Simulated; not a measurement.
Consider this model of amorphous Ge-Sb-Te (Ge20Sb20Te50).

```yaml
crystal:
  lattice:
    - [12.90828, 0.32335, -0.32835]
    - [0.32335, 12.93852, -0.18776]
    - [-0.32835, -0.18776, 16.14824]
  atoms:
    - { symbol: Ge, position: [0.33126, 0.05053, 0.01787] }
    - { symbol: Ge, position: [0.16837, 0.89724, 0.47796] }
    - { symbol: Ge, position: [0.92460, 0.12715, 0.55947] }
    - { symbol: Ge, position: [0.73538, 0.25904, 0.68553] }
    - { symbol: Ge, position: [0.22894, 0.65421, 0.79289] }
    - { symbol: Ge, position: [0.32233, 0.05773, 0.32362] }
    - { symbol: Ge, position: [0.32544, 0.75924, 0.29982] }
    - { symbol: Ge, position: [0.86309, 0.03348, 0.06081] }
    - { symbol: Ge, position: [0.57034, 0.67348, 0.32769] }
    - { symbol: Ge, position: [0.00463, 0.73292, 0.22932] }
    - { symbol: Ge, position: [0.60617, 0.51093, 0.91147] }
    - { symbol: Ge, position: [0.00530, 0.74286, 0.63941] }
    - { symbol: Ge, position: [0.11116, 0.17426, 0.12583] }
    - { symbol: Ge, position: [0.28666, 0.20188, 0.66137] }
    - { symbol: Ge, position: [0.41973, 0.76020, 0.05306] }
    - { symbol: Ge, position: [0.30479, 0.35795, 0.46977] }
    - { symbol: Ge, position: [0.79798, 0.69118, 0.50294] }
    - { symbol: Ge, position: [0.55855, 0.32875, 0.73041] }
    - { symbol: Ge, position: [0.40668, 0.44207, 0.13351] }
    - { symbol: Ge, position: [0.74800, 0.16541, 0.23603] }
    - { symbol: Sb, position: [0.08927, 0.85502, 0.98741] }
    - { symbol: Sb, position: [0.03957, 0.40557, 0.62630] }
    - { symbol: Sb, position: [0.08906, 0.61056, 0.99447] }
    - { symbol: Sb, position: [0.85518, 0.88488, 0.35732] }
    - { symbol: Sb, position: [0.21248, 0.47253, 0.21647] }
    - { symbol: Sb, position: [0.63847, 0.51657, 0.50602] }
    - { symbol: Sb, position: [0.61215, 0.21817, 0.08372] }
    - { symbol: Sb, position: [0.53676, 0.94219, 0.21175] }
    - { symbol: Sb, position: [0.49069, 0.11517, 0.65548] }
    - { symbol: Sb, position: [0.90135, 0.00384, 0.77183] }
    - { symbol: Sb, position: [0.81477, 0.72446, 0.87195] }
    - { symbol: Sb, position: [0.58883, 0.83351, 0.61583] }
    - { symbol: Sb, position: [0.49002, 0.81343, 0.78267] }
    - { symbol: Sb, position: [0.19551, 0.97239, 0.76774] }
    - { symbol: Sb, position: [0.13428, 0.13459, 0.51476] }
    - { symbol: Sb, position: [0.79300, 0.44378, 0.97810] }
    - { symbol: Sb, position: [0.41322, 0.43000, 0.86695] }
    - { symbol: Sb, position: [0.62359, 0.12252, 0.43429] }
    - { symbol: Sb, position: [0.15377, 0.27916, 0.95650] }
    - { symbol: Sb, position: [0.83299, 0.45890, 0.19978] }
    - { symbol: Te, position: [0.37867, 0.14189, 0.48347] }
    - { symbol: Te, position: [0.58706, 0.72105, 0.94067] }
    - { symbol: Te, position: [0.38086, 0.26655, 0.03422] }
    - { symbol: Te, position: [0.10626, 0.03639, 0.35301] }
    - { symbol: Te, position: [0.39340, 0.88255, 0.42552] }
    - { symbol: Te, position: [0.53538, 0.34035, 0.55599] }
    - { symbol: Te, position: [0.18914, 0.69723, 0.14525] }
    - { symbol: Te, position: [0.13586, 0.73280, 0.37735] }
    - { symbol: Te, position: [0.01536, 0.77435, 0.82103] }
    - { symbol: Te, position: [0.88407, 0.69043, 0.04590] }
    - { symbol: Te, position: [0.29197, 0.84282, 0.89783] }
    - { symbol: Te, position: [0.31585, 0.14324, 0.83171] }
    - { symbol: Te, position: [0.54162, 0.99357, 0.03934] }
    - { symbol: Te, position: [0.64006, 0.89514, 0.40770] }
    - { symbol: Te, position: [0.19226, 0.25507, 0.27059] }
    - { symbol: Te, position: [0.76852, 0.94831, 0.18943] }
    - { symbol: Te, position: [0.61500, 0.45231, 0.11277] }
    - { symbol: Te, position: [0.07283, 0.33751, 0.45562] }
    - { symbol: Te, position: [0.58444, 0.70547, 0.16134] }
    - { symbol: Te, position: [0.51976, 0.16982, 0.27087] }
    - { symbol: Te, position: [0.35688, 0.93222, 0.64454] }
    - { symbol: Te, position: [0.43405, 0.58741, 0.74554] }
    - { symbol: Te, position: [0.33507, 0.55071, 0.36840] }
    - { symbol: Te, position: [0.82890, 0.33958, 0.56093] }
    - { symbol: Te, position: [0.05950, 0.18897, 0.70194] }
    - { symbol: Te, position: [0.05623, 0.41917, 0.07154] }
    - { symbol: Te, position: [0.34124, 0.56152, 0.00249] }
    - { symbol: Te, position: [0.04501, 0.05340, 0.91505] }
    - { symbol: Te, position: [0.30186, 0.95952, 0.16588] }
    - { symbol: Te, position: [0.88287, 0.23528, 0.81275] }
    - { symbol: Te, position: [0.54796, 0.45515, 0.33863] }
    - { symbol: Te, position: [0.75461, 0.95898, 0.88437] }
    - { symbol: Te, position: [0.77645, 0.36746, 0.34699] }
    - { symbol: Te, position: [0.15388, 0.43888, 0.82988] }
    - { symbol: Te, position: [0.78531, 0.64062, 0.32039] }
    - { symbol: Te, position: [0.01748, 0.52710, 0.29496] }
    - { symbol: Te, position: [0.04601, 0.96556, 0.15352] }
    - { symbol: Te, position: [0.21887, 0.74076, 0.63664] }
    - { symbol: Te, position: [0.84778, 0.11462, 0.38908] }
    - { symbol: Te, position: [0.96124, 0.89867, 0.53120] }
    - { symbol: Te, position: [0.47613, 0.66011, 0.54997] }
    - { symbol: Te, position: [0.68308, 0.25638, 0.91464] }
    - { symbol: Te, position: [0.67087, 0.51396, 0.75047] }
    - { symbol: Te, position: [0.78517, 0.74864, 0.67740] }
    - { symbol: Te, position: [0.98927, 0.59673, 0.51515] }
    - { symbol: Te, position: [0.89411, 0.23387, 0.12580] }
    - { symbol: Te, position: [0.89129, 0.49214, 0.81886] }
    - { symbol: Te, position: [0.72861, 0.06706, 0.61963] }
    - { symbol: Te, position: [0.53027, 0.04435, 0.83451] }
    - { symbol: Te, position: [0.27875, 0.40816, 0.63438] }
```

Computed with PBE-D3(BJ), scalar-relativistic without spin-orbit coupling, PAW (unnamed code default set, large-core Te) (plane waves to 420 eV). Neutral PBE cell, which sets pressure and energy (the geometry was relaxed at the zone centre alone): sampling: a 2×2×2 Γ-centred mesh; Fermi-Dirac width 0.05 eV; no spin polarisation.

The cell was made by melting and quenching with the CHGNet potential and then relaxed with DFT. The hot cell started wider than the set density and was brought back towards it in steps. It is the lowest in DFT energy of 4 quenches. It is a model cell: composition and starting density were chosen by hand, and all elements were melted together. The geometry includes D3(BJ) dispersion. Its density started from a set value of 5.75 and ended at 6.33 g/cm³, which is clearly denser than real amorphous Ge₂Sb₂Te₅. The simulated quench (nominally 20 K/ps over its main leg) is rapid and tends to freeze in more defects than a deposited or slowly cooled glass has. One small periodic cell is one sample of the glass; other quenches scatter about these values. Volume and shape were free in the relaxation.

Problem. Give the pressure and the spacing of the highest filled and lowest empty levels.

Solution. 
```yaml
Pressure on a 2×2×2 Γ-centred mesh: 0.63 GPa
Largest force and stress component on that mesh (the relaxation ran on the zone centre alone): 0.50 eV/Å and 0.8 GPa
Gap on a 2×2×2 Γ-centred mesh (PBE): within the smearing (under twice its width)
```

Problem. At PBE and the zone centre, how localised are the states just below and above the Fermi level (participation number: the atoms over which a state spreads)?

Solution. The highest filled state is spread over 59.0 atoms' worth, largest on Te86, with weights by element (charge in smoothed Voronoi cells) Te 0.63, Sb 0.22, Ge 0.15. The lowest empty state is spread over 50.9 atoms' worth, largest on Sb21, with weights by element (charge in smoothed Voronoi cells) Te 0.48, Sb 0.35, Ge 0.17.

On the 2×2×2 mesh the highest filled and lowest empty levels lie 0.07 eV apart and the smearing fills them partly, while at the zone centre alone the two states lie 0.42 eV apart. So small a spacing in one fast-quenched cell at PBE doesn't show the material to be a metal.

Cut-offs for bonds: Ge-Ge 2.85 Å, Ge-Sb 3.11 Å, Ge-Te 3.18 Å, Sb-Sb 3.34 Å, Sb-Te 3.42 Å, Te-Te 3.31 Å.
